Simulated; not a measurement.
Response to strain in PbSe

Base system: PbSe in the rock salt structure (space group Fm-3m, No. 225; a = 6.2177 Å). Axes: x, y, z lie along the cube axes.

Strains are applied to the cell and any free atomic positions relax; under biaxial strain the out-of-plane vector relaxes too; under stress the whole cell relaxes.

Level of theory: PBE (PAW, no SOC), earlier PAW set.

Notes on the quantities. energy relative to the base: free energy F.

```tsv
variant	gap character	energy relative to the base	band gap
base	direct at L	0 meV/atom	0.44 eV
biaxial strain +1.26 %, plane normal [001], relaxed out of plane	direct at N	+3.6 meV/atom	0.50 eV
biaxial strain −3.89 %, plane normal [111], relaxed out of plane	–	+21 meV/atom	zero
biaxial strain −0.55 %, plane normal [111], relaxed out of plane	indirect, T → L	+0.4 meV/atom	0.36 eV
biaxial strain +0.67 %, plane normal [111], relaxed out of plane	indirect, L → T	+0.6 meV/atom	0.38 eV
isotropic strain −1.99 %	direct at L	+17 meV/atom	0.25 eV
isotropic strain +0.29 %	direct at L	+0.3 meV/atom	0.47 eV
uniaxial strain ε_xx = −1.19 %	direct at N	+1.6 meV/atom	0.40 eV
uniaxial stress, 1 GPa compression along x	direct at N	+0.8 meV/atom	0.42 eV
tensor shear ε_yz = +0.95 %	indirect, S → R	+0.6 meV/atom	0.36 eV
```

A case with no gap was solved on a k-mesh chosen for an insulator, which is coarse for it. With Pb present, leaving out spin-orbit coupling can change the band edges. Stability under load was not tested beyond the relaxation. The final runs are not spin-polarised. A zero or small gap of PbSe under biaxial strain −3.89 %, plane normal [111], relaxed out of plane and PbSe under isotropic strain −1.99 % can be the functional's error rather than a property of the material. Labels are those of the standard path for the cell's own space group.
